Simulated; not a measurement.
# hcp Ru: the defect V_Ru+Ti_Ru

Method: PBE, PAW (plane waves to 420 eV). Set-up: 48-site cell; 4×4×4 shifted k-points; start: the Ru site; Ru 2.66 Å away; no Hubbard U; finite-size errors of tenths of an eV; the relaxation kept the symmetry of the starting site; relaxed from one start, so a lower configuration may exist; flagged in the runs: a host that isn't quite at rest in this cell.

Neighbours after relaxation, in Å: of the emptied site: Ti 2.55, Ru 2.62, Ru 2.62, Ru 2.65, Ru 2.66, Ru 2.66, Ru 2.71, Ru 2.71 (the shell may go on); of the Ti atom: Ru 2.63, Ru 2.63, Ru 2.66, Ru 2.66, Ru 2.74, Ru 2.74, Ru 2.74, Ru 2.76 (the shell may go on).

Formation energies E_f are those of the neutral cell. Chemical conditions: host crystal and elements as references (Δμ(Ru) = 0.00 eV, Δμ(Ti) = 0.00 eV; Ti taken from its element, since no compound that bounds it was computed at this level; only phases computed here count, gases as isolated molecules at 0 K). Reference phases: Ru: hcp Ru, Ti: hcp Ti.

```json
[
 {"charge": "0", "moment (μB)": "not spin-polarised", "largest move off a lattice site (Å)": "0.12", "E_f, host crystal and elements as references (eV)": "1.66"}
]
```

Flagged in the runs: a host that isn't quite at rest in this cell.

All states together cost very roughly 90 core-minutes.
